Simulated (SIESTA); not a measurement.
**Converging shifted k-point meshes: Zn (P-3m1, 2 atoms in the cell)**

```
CELL_PARAMETERS angstrom
      1.33665    -2.31515     0.00000
      1.33665     2.31515     0.00000
      0.00000     0.00000     4.97475
ATOMIC_POSITIONS crystal
  Zn 0.33333 0.66667 0.26005
  Zn 0.66667 0.33333 0.75000
```

Method: GGA PBE, numerical atomic orbitals TZP, PseudoDojo PBE standard norm-conserving potentials (rewritten from UPF to PSML) (SIESTA 5.4.2).

Base settings: XC.functional = GGA; XC.authors = PBE; potentials = PseudoDojo PBE standard; PAO.BasisSize = TZP; PAO.EnergyShift = 0.01 Ry; MeshCutoff = 300 Ry; kgrid.MonkhorstPack = 8 8 4; OccupationFunction = MP; OccupationMPOrder = 0; ElectronicTemperature = 100 meV.

Only quantities that move along the ladder and can be compared are tabulated.

The starting cell has typed, rounded lattice constants, without a prior relaxation at this level. Its lattice was rescaled by up to half a per cent. One atom was moved a little off its site on purpose. Values carry the incompleteness of an atom-centred basis. In the base run, with a pressure of about -19 GPa the cell is away from its equilibrium volume at this level.

Steps (kgrid.MonkhorstPack): 2 2 1 shifted by 0.5 0.5 0.5; 3 3 2 shifted by 0.5 0.5 0.5; 4 4 2 shifted by 0.5 0.5 0.5; 5 5 2 shifted by 0.5 0.5 0.5; 5 5 3 shifted by 0.5 0.5 0.5; 7 7 3 shifted by 0.5 0.5 0.5; 8 8 4 shifted by 0.5 0.5 0.5; 10 10 5 shifted by 0.5 0.5 0.5; 12 12 6 shifted by 0.5 0.5 0.5; 15 15 7 shifted by 0.5 0.5 0.5; 18 18 9 shifted by 0.5 0.5 0.5; 38 38 18 shifted by 0.5 0.5 0.5.

**Question.** What is the coarsest kgrid.MonkhorstPack that holds the free energy within 2 meV/atom of the last step, with all finer ones?

**Answer.** 12 12 6 shifted by 0.5 0.5 0.5; the step before is off by 5.4 meV/atom.

**Question.** What is the coarsest kgrid.MonkhorstPack that holds the forces within 0.005 eV/Å of the last step, with all finer ones?

**Answer.** 15 15 7 shifted by 0.5 0.5 0.5; the step before is off by 0.007 eV/Å.

**Question.** What is the coarsest kgrid.MonkhorstPack that holds the pressure within 0.2 GPa of the last step, with all finer ones?

**Answer.** 8 8 4 shifted by 0.5 0.5 0.5; the step before is off by 0.35 GPa.

| kgrid.MonkhorstPack | free energy less the last step's (meV/atom) | pressure (GPa) | largest difference of a force vector from the last step's (eV/Å) |
|---|---|---|---|
| 2 2 1 shifted by 0.5 0.5 0.5 | -1206.64 | -25.50 | 0.137 |
| 3 3 2 shifted by 0.5 0.5 0.5 | -11.37 | -20.74 | 0.019 |
| 4 4 2 shifted by 0.5 0.5 0.5 | 20.78 | -20.44 | 0.054 |
| 5 5 2 shifted by 0.5 0.5 0.5 | 11.03 | -19.68 | 0.014 |
| 5 5 3 shifted by 0.5 0.5 0.5 | 11.55 | -19.29 | 0.015 |
| 7 7 3 shifted by 0.5 0.5 0.5 | 41.26 | -19.06 | 0.012 |
| 8 8 4 shifted by 0.5 0.5 0.5 | -8.68 | -19.48 | 0.005 |
| 10 10 5 shifted by 0.5 0.5 0.5 | 5.36 | -19.33 | 0.017 |
| 12 12 6 shifted by 0.5 0.5 0.5 | 0.20 | -19.52 | 0.007 |
| 15 15 7 shifted by 0.5 0.5 0.5 | 0.78 | -19.42 | 0.002 |
| 18 18 9 shifted by 0.5 0.5 0.5 | -0.58 | -19.40 | 0.000 |
| 38 38 18 shifted by 0.5 0.5 0.5 | 0.00 | -19.41 | 0.000 |

Two neighbours can agree and both be off: 5 5 2 shifted by 0.5 0.5 0.5 and 5 5 3 shifted by 0.5 0.5 0.5 differ by 0.53 meV/atom in the free energy, yet lie about 12 meV/atom from the last step.
